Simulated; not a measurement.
Consider a 16-atom cell of Ta(As,P) started in the NbAs type structure, site fractions As 0.500, P 0.500, short-range order +0.25 in the first shell of the mixed sites (0 is random, a negative value favours unlike neighbours), space group Cm at the end. Its start:

```yaml
crystal:
  lattice:
    - [1.69681, -1.69979, -5.82204]
    - [-6.78725, 0.00000, 0.00000]
    - [0.00000, 6.79909, 0.00002]
  atoms:
    - { symbol: Ta, position: [0.00532, 0.25133, 0.76169] }
    - { symbol: Ta, position: [0.00532, 0.75133, 0.76169] }
    - { symbol: Ta, position: [0.99472, 0.24868, 0.23873] }
    - { symbol: Ta, position: [0.99472, 0.74868, 0.23873] }
    - { symbol: Ta, position: [0.49723, 0.12431, 0.88919] }
    - { symbol: Ta, position: [0.49723, 0.62431, 0.88919] }
    - { symbol: Ta, position: [0.50272, 0.12568, 0.36116] }
    - { symbol: Ta, position: [0.50272, 0.62568, 0.36116] }
    - { symbol: As, position: [0.16763, 0.04191, 0.53850] }
    - { symbol: As, position: [0.16763, 0.54191, 0.53850] }
    - { symbol: P, position: [0.16440, 0.04110, 0.04374] }
    - { symbol: P, position: [0.16440, 0.54110, 0.04374] }
    - { symbol: P, position: [0.66895, 0.41724, 0.16604] }
    - { symbol: P, position: [0.66895, 0.91724, 0.16604] }
    - { symbol: As, position: [0.66303, 0.41576, 0.66694] }
    - { symbol: As, position: [0.66303, 0.91576, 0.66694] }
```

The mixing enthalpy is taken against the end members in the NbAs type (the structure in which TaAs and TaP crystallise), relaxed in the same cell and mesh.

All values below come from PBE (plane waves to 420 eV, PAW). Scalar-relativistic, without spin–orbit coupling; the runs are not spin-polarised. Its k-point mesh 5×5×5, Fermi–Dirac width 0.05 eV.

Predict the alloy's volume, bond lengths and mixing enthalpy.


- volume per atom: 16.72 Å³
- As–Ta bonds: 2.629 Å on average, from 2.606 to 2.641 (24)
- P–Ta bonds: 2.540 Å on average, from 2.523 to 2.551 (24)
- mixing enthalpy per site of the mixed sublattice: 1 meV
- departure of the mean lattice parameter from Vegard's line: under 0.15 %, inside the noise of the relaxations
